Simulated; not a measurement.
Start from PbTe in the rock salt structure (space group Fm-3m, No. 225).

```yaml
crystal:
  lattice:
    - [0.00000, 3.26763, 3.26763]
    - [3.26763, 0.00000, 3.26763]
    - [3.26763, 3.26763, 0.00000]
  atoms:
    - { symbol: Te, position: [0.00000, 0.00000, 0.00000] }
    - { symbol: Pb, position: [0.50000, 0.50000, 0.50000] }
```

Computed with r2SCAN (PAW; 500 eV plane waves; no SOC), earlier PAW set.

One change was made to it. Results:

```json
[
 {"quantity": "density", "base": "7.97 g/cm³", "after": "12.60 g/cm³"},
 {"quantity": "shortest interatomic distance", "base": "3.268 Å", "after": "2.729 Å"},
 {"quantity": "band gap", "base": "1.10 eV", "after": "zero"}
]
```

Which change produced these results?
A. Te → Ru
B. Te → Cd
C. Te → Se

A, Te → Ru. For comparison, the density in the other runs: Te → Cd gives 9.19 g/cm³; Te → Se gives 8.06 g/cm³.

Spin-orbit coupling, missing from the scalar runs, can matter with Pb and Te. No phonon test of stability was made. As relaxed here, RuPb and CdPb are hypothetical phases, not in the database extracts checked. The final runs are not spin-polarised.
